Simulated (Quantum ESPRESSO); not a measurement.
**Input and output of a self-consistent single point for CdMo6S8 (R-3, 15 atoms in the cell) (Quantum ESPRESSO)**

Method of the run: LDA (PZ), GBRV 1.5 ultrasoft (LDA) pseudopotentials (plane waves; Quantum ESPRESSO).

This input was run:

```fortran
&CONTROL
    calculation = 'scf'
    outdir = './tmp/'
    pseudo_dir = './'
    tprnfor = .true.
    tstress = .true.
/
&SYSTEM
    ibrav = 0
    nat = 15
    ntyp = 3
    ecutwfc = 40
    ecutrho = 320
    occupations = 'smearing'
    smearing = 'mp'
    degauss = 0.0073499
/
&ELECTRONS
    conv_thr = 1.0d-9
    mixing_beta = 0.7
/
ATOMIC_SPECIES
Cd   112.4140  cd_lda_v1.uspp.F.UPF
Mo    95.9500  mo_lda_v1.uspp.F.UPF
S     32.0600  s_lda_v1.4.uspp.F.UPF
CELL_PARAMETERS {angstrom}
   4.76700906     2.75223396     3.64104400
  -4.76700906     2.75223396     3.64104400
   0.00000000    -5.50446793     3.64104400
ATOMIC_POSITIONS {alat}
Cd    0.00000000    0.00000000    0.00000000
Mo    0.10408404   -0.21801104    1.00243775
Mo   -0.10408404    0.21801104    0.65265124
Mo    0.13676108    0.19914494    1.00243775
Mo   -0.13676108   -0.19914494    0.65265124
Mo   -0.24084511    0.01886610    1.00243775
Mo    0.24084511   -0.01886610    0.65265124
S     0.00000000    0.00000000    1.28064166
S     0.00000000    0.00000000    0.37444733
S    -0.17927591    0.39243488    0.97155379
S     0.17927591   -0.39243488    0.68353520
S    -0.25022062   -0.35147493    0.97155379
S     0.25022062    0.35147493    0.68353520
S     0.42949653   -0.04095995    0.97155379
S    -0.42949653    0.04095995    0.68353520
K_POINTS {automatic}
4 4 4  0 0 0
```

Log, with long lists cut:

```
     Message from routine setup:
     using ibrav=0 with symmetry is DISCOURAGED, use correct ibrav instead
     G-vector sticks info
     --------------------
     sticks:   dense  smooth     PW     G-vecs:    dense   smooth      PW
     Sum        3959    1991    573               187023    66093   10239

     bravais-lattice index     =            0
     lattice parameter (alat)  =      12.4717  a.u.
     unit-cell volume          =    1934.2166 (a.u.)^3
     number of atoms/cell      =           15
     number of atomic types    =            3
     number of electrons       =       144.00
     number of Kohn-Sham states=           86
     kinetic-energy cutoff     =      40.0000  Ry
     charge density cutoff     =     320.0000  Ry
     scf convergence threshold =      1.0E-09
     mixing beta               =       0.7000
     number of iterations used =            8  plain     mixing
     Exchange-correlation=  SLA  PZ   NOGX NOGC
                           (   1   1   0   0   0   0   0)

     crystal axes: (cart. coord. in units of alat)
               a(1) = (   0.722304   0.417023   0.551696 )
               a(2) = (  -0.722304   0.417023   0.551696 )
               a(3) = (   0.000000  -0.834045   0.551696 )

     reciprocal axes: (cart. coord. in units 2 pi/alat)
               b(1) = (  0.692229  0.399659  0.604197 )
               b(2) = ( -0.692229  0.399659  0.604197 )
               b(3) = (  0.000000 -0.799317  0.604197 )

     ./cd_lda_v1.uspp.F.UPF
     Pseudo is Ultrasoft + core correction, Zval = 12.0
     Using radial grid of  889 points,  6 beta functions with:
     Q(r) pseudized with  6 coefficients,  rinner =    1.000   1.000   1.000
                                                       1.000   1.000

     ./mo_lda_v1.uspp.F.UPF
     Pseudo is Ultrasoft + core correction, Zval = 14.0
     Using radial grid of  889 points,  6 beta functions with:
   [... lines left out ...]
        k(    3) = (   0.0000000   0.3996587  -0.3020986), wk =   0.0937500
        k(    4) = (  -0.1730573  -0.0999147   0.3020986), wk =   0.1875000
        k(    5) = (  -0.1730573   0.4995733  -0.1510493), wk =   0.1875000
        k(    6) = (  -0.1730573   0.2997440   0.0000000), wk =   0.1875000
        k(    7) = (   0.3461146   0.1998293  -0.6041971), wk =   0.0937500
        k(    8) = (   0.0000000   0.0000000   0.4531478), wk =   0.0625000
        k(    9) = (   0.0000000   0.5994880   0.0000000), wk =   0.1875000
        k(   10) = (   0.0000000   0.3996587   0.1510493), wk =   0.1875000
        k(   11) = (   0.5191718   0.2997440  -0.4531478), wk =   0.1875000
        k(   12) = (   0.5191718   0.0999147  -0.3020986), wk =   0.1875000
        k(   13) = (   0.0000000   0.0000000  -0.9062957), wk =   0.0312500
        k(   14) = (  -0.1730573  -0.4995733   0.1510493), wk =   0.1875000

     Dense  grid:   187023 G-vectors     FFT dimensions: (  72,  72,  72)

     Smooth grid:    66093 G-vectors     FFT dimensions: (  54,  54,  54)

     Initial potential from superposition of free atoms

     starting charge     143.4946, renormalised to     144.0000

     negative rho (up, down):  2.076E-02 0.000E+00
     Self-consistent Calculation

     iteration #  1     ecut=    40.00 Ry     beta= 0.70
     Davidson diagonalization with overlap
     ethr =  1.00E-02,  avg # of iterations =  2.0

     Threshold (ethr) on eigenvalues was too large:
     Diagonalizing with lowered threshold

     Davidson diagonalization with overlap
     ethr =  4.02E-04,  avg # of iterations =  4.0

     negative rho (up, down):  2.121E-02 0.000E+00

     total energy              =   -1144.74096797 Ry
     estimated scf accuracy    <       0.64217125 Ry

     iteration #  2     ecut=    40.00 Ry     beta= 0.70
     Davidson diagonalization with overlap
     ethr =  4.46E-04,  avg # of iterations =  3.9

     negative rho (up, down):  2.128E-02 0.000E+00

     total energy              =   -1144.68194536 Ry
     estimated scf accuracy    <       1.52316827 Ry

     iteration #  3     ecut=    40.00 Ry     beta= 0.70
     Davidson diagonalization with overlap
     ethr =  4.46E-04,  avg # of iterations =  3.3

     negative rho (up, down):  2.114E-02 0.000E+00

     total energy              =   -1144.97089158 Ry
     estimated scf accuracy    <       0.29208700 Ry

   [... 7 blocks of this kind left out ...]

     iteration # 11     ecut=    40.00 Ry     beta= 0.70
     Davidson diagonalization with overlap
     ethr =  7.05E-11,  avg # of iterations =  6.2

     negative rho (up, down):  2.119E-02 0.000E+00

     total energy              =   -1145.02562501 Ry
     estimated scf accuracy    <       0.00000001 Ry

     iteration # 12     ecut=    40.00 Ry     beta= 0.70
     Davidson diagonalization with overlap
     ethr =  9.13E-12,  avg # of iterations =  4.3

     negative rho (up, down):  2.120E-02 0.000E+00
     End of self-consistent calculation

          k = 0.0000 0.0000 0.0000 (  8281 PWs)   bands (ev):

   -50.0632 -49.9701 -49.9577 -49.9577 -49.9220 -49.9220 -24.5879 -24.4475
   -24.4347 -24.4347 -24.4191 -24.4191 -24.4123 -24.1184 -24.1184 -24.0828
   -23.9578 -23.9474 -23.9474 -23.9156 -23.8888 -23.8888 -23.8672 -23.8672
    -3.4360  -2.3375  -2.2465  -2.2465  -2.1974  -2.1139  -2.0223  -2.0223
     1.7874   1.9951   1.9951   2.0991   2.0991   4.6623   4.8087   4.8087
     5.3151   5.3151   5.3858   5.7078   6.0419   6.0432   6.0432   6.5409
     6.5409   6.5685   6.8421   6.8508   6.8508   6.9661   6.9661   7.6884
     7.8637   8.1243   8.1243   8.3178   8.3178   8.5382   9.0459   9.0459
     9.6806   9.6806   9.7000   9.8092  10.1913  10.6353  10.6353  11.0431
    11.0431  11.9861  12.1806  12.1806  12.3937  12.4066  12.4066  12.8974
    12.9562  13.2773  13.2773  13.2951  13.2952  13.7482

          k = 0.0000-0.1998 0.1510 (  8284 PWs)   bands (ev):

   -50.0620 -49.9715 -49.9599 -49.9577 -49.9220 -49.9195 -24.5834 -24.4560
   -24.4369 -24.4351 -24.4166 -24.4134 -24.4090 -24.1237 -24.1161 -24.0902
   -23.9570 -23.9485 -23.9409 -23.9174 -23.8902 -23.8882 -23.8677 -23.8650
    -3.3156  -2.5046  -2.3359  -2.2125  -2.1941  -2.0953  -2.0260  -1.9702
     1.7664   1.9954   1.9968   2.0986   2.0997   4.6531   4.7756   5.0288
     5.2477   5.3825   5.4694   5.5558   5.8597   5.9594   6.1996   6.4619
     6.5358   6.6364   6.8402   6.8740   6.9601   7.1189   7.2734   7.5178
     7.8135   7.9607   8.1507   8.2493   8.4649   8.5206   8.9496   9.0430
     9.4155   9.6329   9.7350   9.8643  10.2640  10.4353  10.5622  10.8897
    11.0156  11.8630  12.0393  12.2230  12.5445  12.7818  12.8215  12.8616
    13.0157  13.1824  13.1898  13.3808  13.4320  13.7608

   [... 12 blocks of this kind left out ...]

     the Fermi energy is    10.7373 ev

!    total energy              =   -1145.02562501 Ry
     estimated scf accuracy    <          8.7E-10 Ry
     smearing contrib. (-TS)   =       0.00023286 Ry
     internal energy E=F+TS    =   -1145.02585787 Ry

     The total energy is F=E-TS. E is the sum of the following terms:
   [... lines left out ...]
     atom    4 type  2   force =    -0.01040964   -0.01578590   -0.01180371
     atom    5 type  2   force =     0.01040964    0.01578590    0.01180371
     atom    6 type  2   force =     0.01887581   -0.00112207   -0.01180371
     atom    7 type  2   force =    -0.01887581    0.00112207    0.01180371
     atom    8 type  3   force =    -0.00000000    0.00000000   -0.02256170
     atom    9 type  3   force =    -0.00000000    0.00000000    0.02256170
     atom   10 type  3   force =     0.00327326   -0.02302644   -0.00197895
     atom   11 type  3   force =    -0.00327326    0.02302644    0.00197895
     atom   12 type  3   force =     0.01830486    0.01434794   -0.00197895
     atom   13 type  3   force =    -0.01830486   -0.01434794    0.00197895
     atom   14 type  3   force =    -0.02157811    0.00867850   -0.00197895
     atom   15 type  3   force =     0.02157811   -0.00867850    0.00197895

     Total force =     0.085255     Total SCF correction =     0.000057

     negative rho (up, down):  2.120E-02 0.000E+00
          total   stress  (Ry/bohr**3)                   (kbar)     P=     -106.27
  -0.00070378   0.00000000  -0.00000000         -103.53        0.00       -0.00
  -0.00000000  -0.00070378  -0.00000000           -0.00     -103.53       -0.00
   0.00000000  -0.00000000  -0.00075965            0.00       -0.00     -111.75

   JOB DONE.
```

The run converged in 12 iterations.

The starting cell comes from a database of computed structures (which also holds hypothetical and non-ambient phases and stackings), without a prior relaxation at this level. Its lattice was rescaled by a random factor within 2.5 % of one. Spin polarisation is off. With a pressure of about -11 GPa the cell is away from its equilibrium volume at this level.

Cost on one core of a shared machine: roughly 10 min.
